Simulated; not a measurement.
Surface energy of the (11-22) surface of hexagonal (lonsdaleite) Si in its 1x1 cell, outermost plane spacing 0.41 Å in the ideal cut (one of several cuts of this face), worked from total energies, which count from the potentials' own zero.

The numbers are results of PBE (plane waves to 420 eV, PAW), not measurements.

Set-up: 32 atoms, 11.9 Å thick at the start; mesh 4x4x1; 0.025 eV smearing; dipole correction on; all atoms relaxed; held to the start's symmetry, so lower structures may exist; no spin (no spin-polarised run to compare, though such a face may carry moments), no spin-orbit, no U. The slab shows no gap over 0.04 eV on its mesh.

```tsv
quantity	value
slab, Si32	-20335.0738 eV
bulk cell, Si4, on the slab's in-plane mesh	-2543.1951 eV
area of one face	49.629 Å²
```

**Question.** What surface energy follows, as the mean over the slab's two faces?

**Answer.** the slab holds N = 8 bulk cells, so E(slab) − N·E(bulk) = 10.487 eV. Divided by 2A = 99.26 Å² this is 105.7 meV/Å², and with 1 eV/Å² = 16.02 J/m², γ = 1.69 J/m².
